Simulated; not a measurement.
The parent structure is SnS2 in the CdI2 type structure (space group P-3m1, No. 164; a = 3.661 Å, c = 5.964 Å; layered, stacked along the Cartesian z axis). Axes: x lies along a and z along c of the hexagonal cell.

Level of theory: r2SCAN+rVV10, PAW, 500 eV (no spin-orbit coupling).

Before the change:

- Band gap: 1.76 eV
- Smallest direct gap: 2.23 eV

The change: the cell is compressed by 1.62 % along y with no lateral relaxation, atoms relaxed at fixed cell.

Q: What does the calculation give for the energy relative to the base, band gap, stress and smallest direct gap after the change?

A: The energy grows by 2.6 meV/atom; the band gap falls by 0.05 eV to 1.71 eV; the stress (xx, yy, zz, yz, xz, xy; compression positive) is (0.62, 2.31, 0.21, 0.05, 0.00, 0.00) GPa; the smallest direct gap remains 2.23 eV.

The cells carry an imposed strain or load. Stability against distortions was not tested.
